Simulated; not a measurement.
**Effect of Bi on a Pt site, symmetric start on CoPt**

Take a 16-atom supercell of CoPt (space group P4/mmm, No. 123; a = 2.6595 Å, c = 3.6618 Å; ferromagnetic) at its relaxed geometry as the base.

Now apply this change: one Pt atom is replaced by Bi, atoms relaxed at fixed cell.

Method: Kohn–Sham DFT with the PBEsol functional, run with PAW and 420 eV plane waves, spin-orbit coupling left out. Settings: 7×7×7 k-points, 0.05 eV Fermi–Dirac smearing.

```json
[
 {"quantity": "pressure", "base": "0.0 GPa", "changed": "8.8 GPa", "shift": "+8.8 GPa"},
 {"quantity": "energy gained by relaxation", "base": "–", "changed": "0.38 eV", "shift": "–"},
 {"quantity": "mean distance from the defect site to its nearest host atoms", "base": "2.62 Å", "changed": "2.71 Å", "shift": "+0.081 Å"}
]
```

The magnetic state is the one reached from the starting moments; the real material's order can differ, and small cells can't hold many antiferromagnetic ones. In so small a cell the defect repeats every few ångströms: this is an ordered compound, not a dilute defect. The defect started on the symmetric site and kept its symmetry, so it may sit on a saddle. The defect cell is spin-polarised and ends with 15.7 μB, a fractional moment that hangs on the mesh and smearing.
